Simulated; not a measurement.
Base system: LaCoO3 (orthorhombic Imma cell, not the rhombohedral phase found in nature; 10 atoms a cell; run as a ferromagnet).

Method: PBEsol/PAW, scalar-relativistic without spin-orbit coupling.

Before the change:

```
Property      Result
--------  ----------
Density   7.50 g/cm³
Band gap        zero
```

The change: Bi takes the place of Co on all its sites; the structure is relaxed again.

Problem. How does this affect the electron mass, gap character, density, band gap and valence-band top at Γ?

Solution. The electron mass (principal values) comes out as 0.40, 0.63, 1.3 mₑ; the gap character comes out as direct at Γ; the density rises by 0.35 g/cm³, from 7.50 g/cm³ to 7.84 g/cm³; the band gap goes from zero to 1.23 eV; the valence-band top at Γ (three highest levels, from the VBM) comes out as 0.00, -1.88, -2.39 eV.

The k-mesh was thinned below the usual density for a cell of low symmetry. Spin-orbit coupling is missing from the scalar runs, and it is large for Bi. Effective masses come from finite differences of ±0.01 Å⁻¹. One number stands for values within 4 % of each other. A substituted structure can be a hypothetical phase: it was relaxed in the symmetry of its start and not tested for stability. No Hubbard U is applied, and LaCoO3 was run as a ferromagnet with about 1 μB on each Co, without a comparison with other spin states. Real LaCoO3 is a non-magnetic low-spin insulator at low temperature, so its zero gap here belongs to this run's state and functional. Labels are those of the standard path for the cell's own space group.
